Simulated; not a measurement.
rock salt GaN, (110) cell, strained to NbN (GaN held in this type, which need not be the stable form; held in plane at the lattice of NbN) (the substrate's cell is 0.2 % off cubic on its mesh, so the two in-plane strains differ): strain +3.65 and +3.48 % in plane, -1.22 % along the normal after relaxing.

```xyz
4
Lattice="3.1284 0.0000 0.0000 0.0000 4.4167 0.0000 0.0000 0.0000 2.9814" Properties=species:S:1:pos:R:3 pbc="T T T"
Ga     0.0000     0.0000     0.0000
N      0.0000     2.2083     0.0000
Ga     1.5642     2.2083     1.4907
N      1.5642     0.0000     1.4907
```

Methods: PBE (plane waves to 420 eV, PAW); HSE06 (plane waves to 420 eV, PAW). Geometries and values that name no level are of the first. Spin–orbit coupling is left out; PBE gaps are too small against experiment. Its k-point mesh 10×7×11, Fermi–Dirac width 0.01 eV. HSE06 ran on meshes of its own (6×5×7); its edges and gaps are taken over the mesh and over extra points off it, mostly where PBE has its edges.

All levels ran on one geometry.

```tsv
level	mesh	gap (eV)	valence edge over the mean potential (eV)	conduction edge (eV)
PBE	10×7×11	closed, bands overlapping by 0.2	–	–
HSE06	6×5×7	(withheld)	(withheld)	(withheld)
```

Question: Fill in the missing entries.

Answer: 
- HSE06, gap (eV): 0.94
- HSE06, valence edge over the mean potential (eV): 5.35
- HSE06, conduction edge (eV): 6.28
